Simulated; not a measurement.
**By hand: energy change on adding H to slab B from H2 (gas)**

Consider the energy change on adding H to slab B from H2 (gas). Reaction: cell B + 1/2 H2 (gas) → cell A. Negative: the products are lower in energy.

A: a slab of TiC (rock salt, Fm-3m) cut along (100), 11 atoms, square cell of 3.06 Å (9.4 Å²), symmetry P4mm within 0.02 Å, 9.9 Å thick under 16 Å of vacuum, in-plane vectors held at the crystal's; planes from bottom to top: TiC × 5 | H, its two faces unlike (dipole correction applied); added, foreign or displaced atoms, above the top plane: H bound to 1 C at 1.13 Å; against B it holds H more, on a cell with two atoms a plane. Spin state of A with PBE: no moments.

B: a slab of TiC (rock salt, Fm-3m) cut along (100), 10 atoms, square cell of 3.06 Å (9.4 Å²), symmetry P4/mmm within 0.02 Å, 8.7 Å thick under 16 Å of vacuum, in-plane vectors held at the crystal's; planes from bottom to top: TiC × 5; all atoms within 0.5 Å of the crystal's sites, in a cell too small to show a reconstruction; spin state with PBE: run without spin.

Method: PAW, neutral cells at 0 K with nuclei at rest, on structures from PBE. The program runs with its PAW set soft_1. Other levels take these structures. The lattices are those relaxed with PBE, so at other levels the solids can be strained, which adds to the spread. A dispersion term (D3(BJ), or D4 for r2SCAN) was computed beside these levels and is taken off wherever the name lacks it. Cell A has symmetry P4mm within 0.02 Å and got no random move, so less symmetric positions, which may lie lower, weren't tried.

Total energies of the cells in eV, at zero smearing width. They compare only within one column; the weights balance every element.

```json
[
 {"cell": "A: TiC(100) slab with H", "atoms": "11", "weight": "+1", "PBE": "-13775.47749", "PBE+D3(BJ)": "-13779.14488"},
 {"cell": "B: TiC(100) slab", "atoms": "10", "weight": "−1", "PBE": "-13759.45527", "PBE+D3(BJ)": "-13763.00434"},
 {"cell": "H2 (gas)", "atoms": "2", "weight": "−1/2", "PBE": "-31.74397", "PBE+D3(BJ)": "-31.74649"}
]
```

PBE: (-13775.47749) − (-13759.45527) − 1/2 × (-31.74397) = -0.150 eV.

PBE+D3(BJ): (-13779.14488) − (-13763.00434) − 1/2 × (-31.74649) = -0.267 eV.

What follows from the PBE value: Per mole of the reaction as written, -0.150 eV × 96.485 = -14.5 kJ.
